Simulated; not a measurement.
A geometry from early in the relaxation of a constructed model of the (0001) surface of hcp Hf, a pseudomorphic layer of Mn in the host's stacking (bottom of the slab: a bare face, its two planes held).

```xyz
7
Lattice="3.2049 0.0000 0.0000 -1.6024 2.7755 0.0000 0.0000 0.0000 31.5000" Properties=species:S:1:pos:R:3 pbc="T T T"
Hf     1.6024     0.9252     8.0739
Hf     0.0000     1.8503    10.6075
Hf     1.6024     0.9252    13.1707
Hf     0.0000     1.8503    15.6911
Hf     1.6024     0.9252    18.2906
Hf     0.0000     1.8503    20.8420
Mn     1.6024     0.9252    23.2312
```

Model: 7-atom slab, 15.4 Å thick at the start, 13x13x1 mesh, Fermi-Dirac 0.1 eV, dipole correction, one frame; symmetry of the start imposed; spin-polarised, no spin-orbit, no U.

Problem. Which of the free atoms feel forces over three tenths of the largest in PBE, and what are they? Held atoms (counted from 1): 1, 2.

Solution. 

```json
[
 {"atom": "Mn7", "Fx (eV/Å)": "0.00", "Fy": "0.00", "Fz": "-0.75"},
 {"atom": "Hf6", "Fx (eV/Å)": "0.00", "Fy": "0.00", "Fz": "0.58"}
]
```
